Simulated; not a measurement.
Stackings of tetrahedrally coordinated MgSe, from zinc blende (3C) to wurtzite (2H), each relaxed in full; most need not occur in nature. Rock salt, the usual bulk form of MgSe, is not among them. Hexagonality is the share of layers with hexagonal neighbours. Left out are stackings that lost their coordination; one stacking stands for each hexagonality.

Methods: PBE (plane waves to 420 eV, PAW); HSE06 (plane waves to 420 eV, PAW). Geometries and values that name no level are of the first. No spin–orbit coupling; PBE gaps are too small against experiment. HSE06 ran on meshes of its own (6×6×6, 6×6×2, 6×6×3, 6×6×1); its edges and gaps are taken over the mesh and over extra points off it, mostly where PBE has its edges.

```json
[
 {"polytype (h, c layers)": "3C (c)", "hexagonality (%)": "0", "energy over the cubic stacking (meV/atom)": "0.0"},
 {"polytype (h, c layers)": "6H (hcchcc)", "hexagonality (%)": "33.30", "energy over the cubic stacking (meV/atom)": "-1.7"},
 {"polytype (h, c layers)": "15R (hcchc)", "hexagonality (%)": "40.00", "energy over the cubic stacking (meV/atom)": "-2.0"},
 {"polytype (h, c layers)": "12R (hcch)", "hexagonality (%)": "50.00", "energy over the cubic stacking (meV/atom)": "-2.5"},
 {"polytype (h, c layers)": "7H (hccchhh)", "hexagonality (%)": "57.10", "energy over the cubic stacking (meV/atom)": "-2.9"},
 {"polytype (h, c layers)": "9R (hch)", "hexagonality (%)": "66.70", "energy over the cubic stacking (meV/atom)": "-3.4"},
 {"polytype (h, c layers)": "8H (hchhhchh)", "hexagonality (%)": "75.00", "energy over the cubic stacking (meV/atom)": "withheld"},
 {"polytype (h, c layers)": "15R (hchhh)", "hexagonality (%)": "80.00", "energy over the cubic stacking (meV/atom)": "-4.1"},
 {"polytype (h, c layers)": "2H (hh)", "hexagonality (%)": "100.0", "energy over the cubic stacking (meV/atom)": "-5.2"}
]
```

Problem. Fit y = a + b x to the rows shown by least squares, with x the second column and y the third, and predict the withheld row.

Solution. The fit gives a = 0.05 and b = -0.0519, with a root-mean-square miss of 0.03 on the rows shown. At x = 75.00 it predicts -3.8; the run gives -3.8, a miss of 0.0.
